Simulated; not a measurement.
# PBE against r2SCAN: VN, pressure 45 GPa

Start from VN in the rock salt structure (space group Fm-3m, No. 225; a = 4.117 Å).

(Cell as relaxed with PBE.)

Levels (PAW): PBE (420 eV, scalar-relativistic without spin-orbit coupling); r2SCAN (500 eV, no spin-orbit coupling).

Each level relaxes its own structure.

| base | PBE | r2SCAN |
|---|---|---|
| volume per atom | 8.72 Å³ | 8.63 Å³ |
| lattice parameter a | 4.117 Å | 4.103 Å |
| band gap | zero | zero |
| largest site moment | 0.00 μB | 0.30 μB |

Perturbation: a hydrostatic pressure of 45 GPa.

```tsv
quantity	PBE	r2SCAN
shortest interatomic distance	1.983 Å	1.978 Å
band gap	zero	zero
```

PBE's shortest interatomic distance lies 0.0044 Å above r2SCAN's (0.2 %); the two agree on the band gap. Neither level is exact; r2SCAN is the comparison here, not a measurement.

The magnetic state is the one reached from the starting moments; the real material's order can differ, and small cells can't hold many antiferromagnetic ones. Load acts through the strain it causes; cell and atoms are relaxed under it. Stability against distortions was not tested. No other phases were tried under pressure. With r2SCAN the base keeps a small ferromagnetic moment (0.30 μB on V), which vanishes at 45 GPa; another magnetic solution may exist. Both final PBE runs are without spin polarisation.
